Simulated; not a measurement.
# NaCl: response to strain

Take NaCl in the rock salt structure (space group Fm-3m, No. 225) as the base.

```yaml
crystal:
  lattice:
    - [0.00000, 2.80073, 2.80073]
    - [2.80073, 0.00000, 2.80073]
    - [2.80073, 2.80073, 0.00000]
  atoms:
    - { symbol: Na, position: [0.00000, 0.00000, 0.00000] }
    - { symbol: Cl, position: [0.50000, 0.50000, 0.50000] }
```

Cartesian axes are those of the cell as printed.

Strains are applied to the cell and any free atomic positions relax; under biaxial strain the out-of-plane vector relaxes too.

Method: DFT with PBEsol, PAW potentials and a 420 eV plane-wave cutoff, no spin-orbit coupling.

| biaxial strain, plane normal [111], relaxed out of plane (%) | band gap (eV) |
|---|---|
| 0 | 5.01 |
| 0.42 | 4.97 |
| 0.83 | 4.94 |
| 1.25 | 4.90 |
| 1.67 | 4.86 |
| 2.08 | ? |
| 2.5 | 4.79 |

Task: Fit E_g = E₀ + Dε (ε in %) to the rows shown and predict the withheld row.

Result: Least squares on the printed values gives E₀ = 5.01 eV, D = -88.1 meV per % of strain (largest residual 0.00 eV); this predicts 4.83 eV, and the run gives 4.83 eV, in agreement.

No phonon test of stability was made.
